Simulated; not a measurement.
## A computed series for KCl: response to strain

Take KCl in the rock salt structure (space group Fm-3m, No. 225) as the base.

```yaml
crystal:
  lattice:
    - [0.00000, 3.19072, 3.19072]
    - [3.19072, 0.00000, 3.19072]
    - [3.19072, 3.19072, 0.00000]
  atoms:
    - { symbol: K, position: [0.00000, 0.00000, 0.00000] }
    - { symbol: Cl, position: [0.50000, 0.50000, 0.50000] }
```

Cartesian axes are those of the cell as printed.

Strains are applied to the cell and any free atomic positions relax; under biaxial strain the out-of-plane vector relaxes too.

Computed with PBE (PAW, no spin-orbit coupling).

```csv
"biaxial strain, plane normal [001], relaxed out of plane (%)",out-of-plane strain (%)
0,0.00
0.5,-0.17
1,?
1.5,-0.51
2,-0.68
2.5,-0.84
3,-1.01
```

**Question.** Fit ε⊥ = −νε + γε² (strains in %) to the rows shown and predict the withheld row.

**Answer.** Least squares on the printed values gives ν = 0.34 (the biaxial Poisson response) and γ = 0.002 (largest residual 0.00 %); this predicts -0.34 %, and the run gives -0.34 %, in agreement.

Whether these cells are dynamically stable was not tested.
